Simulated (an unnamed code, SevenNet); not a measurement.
For MoS₂ (R3m, No. 160, 3 atoms in the cell; start mp-1434; the layered 3R polytype, a measured phase; the commoner 2H polytype has another space group), the machine-learned potential SevenNet-l3i5 (trained on PBE and PBE+U data) gives:

* **lattice constant a**: 3.189 Å
* **c axis length**: 22.706 Å

Question: What does r²SCAN (plane waves, PAW; the unnamed code) give for the same quantities?

Answer: 
- lattice constant a: 3.185 Å (decreases by 0.1 %)
- lattice parameter c: 19.500 Å (decreases by 14 %)

Changes are worked out from the printed values.

Unless a cell is named, each level is at its own relaxed cell (SevenNet-l3i5 22.22, r²SCAN 19.04 Å³/atom).

The crystal itself was run without spin with r²SCAN; a magnetic state was not tried in these runs.

Caveats: the layers are held together by weak van der Waals forces, and neither r²SCAN nor the PBE data behind SevenNet-l3i5 were given a dispersion correction here, so the c axis depends strongly on the level while a hardly does; the relaxation could not lower the start's symmetry, so the cell can be a saddle point above a distorted one (SevenNet-l3i5). The unnamed code's density-functional and Hartree–Fock values are scalar-relativistic unless marked +SOC, with PAW data made under PBE.

A start named mp-… is a Materials Project structure, which need not be a measured phase.
